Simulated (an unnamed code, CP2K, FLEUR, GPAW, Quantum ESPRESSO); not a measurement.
# One structure in several programs: LuNi₂Ge₂ (I4/mmm, 5 atoms in the cell)

Self-consistent single point, at a second geometry (lattice scaled by 0.98). First geometry:

```
CELL_PARAMETERS angstrom
     -2.02102     2.02102     4.90367
      2.02102    -2.02102     4.90367
      2.02102     2.02102    -4.90367
ATOMIC_POSITIONS crystal
  Lu 0.00000 0.00000 0.00000
  Ni 0.25000 0.75000 0.50000
  Ni 0.75000 0.25000 0.50000
  Ge 0.62709 0.62709 0.00000
  Ge 0.37291 0.37291 0.00000
```

Shared settings, as the unnamed code writes them: kpoints.mp_grid.grid = 7 7 7; scf.occupations.method = fermi_dirac; scf.occupations.width = 0.1 eV. Potentials and cutoffs stand in the table.

```csv
code,model,ΔF from the first geometry (meV/atom),pressure (GPa),largest force (eV/Å),cutoff
FLEUR,"LDA (Vosko-Wilk-Nusair), all-electron FLAPW (FLEUR), scalar-relativistic valence",-44.5,–,0.110,Kmax 3.9 1/bohr
CP2K,"LDA (Pade form), GPW, DZVP-MOLOPT-SR-GTH basis, GTH-PADE potentials (GTH_POTENTIALS)",-52.3,-5.16,0.005,grid 600 Ry
Quantum ESPRESSO,"LDA (PZ), PSlibrary ultrasoft (LDA) pseudopotentials",-37.8,-2.87,0.117,50 Ry
unnamed code,"LDA (PW92), PAW files made with PBE",-42.7,-3.53,0.055,default
GPAW,"LDA (Perdew-Wang 92), GPAW PAW datasets LDA (gpaw-data 1.0.1)",-39.4,-2.75,0.063,850 eV
```

For Quantum ESPRESSO (by 0.4 GPa) the energy change implies a higher mean pressure, against the two pressures, than for the other programs: a sign of finite-basis (Pulay) stress.

A dash marks a value that a program does not give, or that is left out as unsure.

On the unnamed code's run: spin-orbit coupling is off. Spin polarisation is off.

The spread over the programs that give each value: ΔF from the first geometry within 14.5 meV/atom; pressure within 2.41 GPa; largest force within 0.112 eV/Å.

CP2K uses small atom-centred bases, whose incompleteness enters pressures, forces and empty levels differently from a plane-wave cutoff. FLEUR treats all electrons, but the usual bases taken here (sphere radii, linearisation, local orbitals, empty states) were not tested for convergence, so the values are no reference for the others. The unnamed code's pressure is given at a fixed set of plane waves, as the other plane-wave codes print theirs; with its correction for the finite basis it is -3.45 GPa. The same LDA comes in different parametrisations, which differ slightly. In the pressure, CP2K (by 2.29) lies more than 1 GPa from the median of the plane-wave programs. In the force vectors, Quantum ESPRESSO (by 0.172) lies more than 0.08 eV/Å from the median of the plane-wave programs.

The starting cell comes from a database of computed structures (which also holds hypothetical and non-ambient phases and stackings), without a prior relaxation at this level. Its lattice was rescaled by a random factor within 2.5 % of one. For this run, on top of that: lattice scaled by 0.98.

Left out of this page: Elk (not drawn, or without a comparable value).

Keys are those of the unnamed code.
